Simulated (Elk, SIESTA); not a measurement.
A SIESTA input for a self-consistent single point of CdSiP₂ (I-42d, 8 atoms in the cell) (DFT, GGA PBE, numerical atomic orbitals TZP, PseudoDojo PBE standard norm-conserving potentials (rewritten from UPF to PSML)):

```
# files in the folder: Cd.psml Si.psml P.psml (PseudoDojo PBE standard)
SystemName  CdSiP2
SystemLabel CdSiP2

NumberOfAtoms                8
NumberOfSpecies              3
%block ChemicalSpeciesLabel
  1 48 Cd
  2 14 Si
  3 15 P
%endblock ChemicalSpeciesLabel
LatticeConstant              1.0 Ang
%block LatticeVectors
    -2.720932000    2.720932000    5.362123000
     2.720932000   -2.720932000    5.362123000
     2.720932000    2.720932000   -5.362123000
%endblock LatticeVectors
AtomicCoordinatesFormat      ScaledCartesian
%block AtomicCoordinatesAndAtomicSpecies
    -0.000000000    2.720932000    2.681061500  1
     0.000000000    0.000000000    0.000000000  1
     2.720932000    0.000000000    2.681061500  2
     0.000000000    0.000000000    5.362123000  2
     1.360466000    1.400735794   -1.340530750  3
     1.360466000    1.320196206    4.021592250  3
     4.041128206    1.360466000    1.340530750  3
    -1.320196206    1.360466000    6.702653750  3
%endblock AtomicCoordinatesAndAtomicSpecies

XC.functional                GGA
XC.authors                   PBE
PAO.BasisSize                TZP
PAO.EnergyShift              0.005 Ry
MeshCutoff                   300 Ry
%block kgrid.MonkhorstPack
    6   0   0  0.0
    0   6   0  0.0
    0   0   6  0.0
%endblock kgrid.MonkhorstPack
OccupationFunction           MP
OccupationMPOrder            0
ElectronicTemperature        0.272 eV

MaxSCFIterations             150
SCF.Mixer.Method             Pulay
SCF.Mixer.Weight             0.2
SCF.Mixer.History            6
SCF.DM.Tolerance             1.0E-05
Diag.ParallelOverK           true
WriteForces                  true
```

Task: Translate this input to Elk.

Result: One input that does it (others would too):

```
tasks
  0

xctype
  20

rmtscf
  0.87

stype
  0

swidth
  0.00999582

maxscl
  100

scale
  1.889726125

avec
   -2.7209320000    2.7209320000    5.3621230000
    2.7209320000   -2.7209320000    5.3621230000
    2.7209320000    2.7209320000   -5.3621230000

atoms
  3
  'Cd.in'
  2
  0.7500000000  0.2500000000  0.5000000000    0.0 0.0 0.0
  0.0000000000  0.0000000000  0.0000000000    0.0 0.0 0.0
  'Si.in'
  2
  0.2500000000  0.7500000000  0.5000000000    0.0 0.0 0.0
  0.5000000000  0.5000000000  0.0000000000    0.0 0.0 0.0
  'P.in'
  4
  0.1324000000  0.1250000000  0.5074000000    0.0 0.0 0.0
  0.6176000000  0.6250000000  0.4926000000    0.0 0.0 0.0
  0.3750000000  0.8676000000  0.9926000000    0.0 0.0 0.0
  0.8750000000  0.3824000000  0.0074000000    0.0 0.0 0.0

ngridk
  6 6 6
```

Basis, cutoffs, solver keys and any potentials are the target program's own. The SIESTA run also prints forces; for these, Elk needs `tforce` set to `.true.`, which is left out here. This input uses DFT, PBE, all-electron FP-LAPW, Elk's shipped species files, default APW+lo basis.

The starting cell was generated: these elements placed on a structure prototype, without a prior relaxation; it need not be a known phase or ordering of this composition.
